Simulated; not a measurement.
Defect: interstitial H in rhombohedral GeTe, charge state -1. The step: several atoms move together, H the farthest; the atom moves 3.24 Å along (0.82, 0.54, 0.10) of the unit cell; the moving atom starts with neighbours Ge at 1.61; Te at 2.16 Å and ends with Ge at 1.75, Ge at 1.88 Å. DFT values are from the program (plane-wave PAW, 420 eV unless said) in a cell of 54 host sites, spin-restricted, static, with no finite-size correction. The charge state is imposed; whether it is stable for some Fermi level was not computed. Sites that were not tried may lie lower. The start lies 0.23 eV above the lowest site run (PBE). The order of the sites in energy changes with the mesh. One k-point is too few for this cell, so the barriers at one k-point, r2SCAN's too, are not converged and serve only to compare the functionals. For the PBE band: the saddle point's order was not checked.

| Level | Forward barrier (eV) | Cost of the band or of the saddle's single point |
|---|---|---|
| PBE, one k-point at (0.125, 0.250, 0.250), band relaxed | 0.29 | very roughly 80 core-minutes |
| PBE, a 2×2×2 k-point mesh shifted by half a step along c, same geometries | 0.12 | roughly 6 core-minutes |
| r2SCAN at 500 eV, one k-point at (0.125, 0.250, 0.250), same geometries | (withheld) | roughly 3 core-minutes |

What belongs in the gaps?


- r2SCAN at 500 eV, one k-point at (0.125, 0.250, 0.250), same geometries, Forward barrier (eV): 0.34

The program is a first-principles code.
